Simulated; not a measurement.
## SnO, response to strain

The reference is SnO in the litharge type structure (space group P4/nmm, No. 129; a = 3.793 Å, c = 4.764 Å; layered, stacked along the Cartesian z axis).

Strains are applied to the cell and any free atomic positions relax.

Computed with r2SCAN+rVV10, PAW, 500 eV (without spin-orbit coupling).

Computed cases, in order: isotropic strain −5.80 %; isotropic strain −0.80 %; isotropic strain −0.62 %; the unstrained base; isotropic strain +2.51 %.

Q: Between which two neighbouring cases does the band gap rise above 0.05 eV, the width of the smearing?

A: Between the unstrained base (0.01 eV, all but closed) and isotropic strain +2.51 % (0.67 eV). The whole series: isotropic strain −5.80 %: zero; isotropic strain −0.80 %: zero; isotropic strain −0.62 %: zero; the unstrained base: 0.01 eV; isotropic strain +2.51 %: 0.67 eV.

The k-mesh (9 × 9 × 7, Γ-centred) is coarse for the small band overlaps of gapless cases. No phonon test of stability was made. All final runs are without spin polarisation. The zero or small gap of SnO can change with the level of theory.
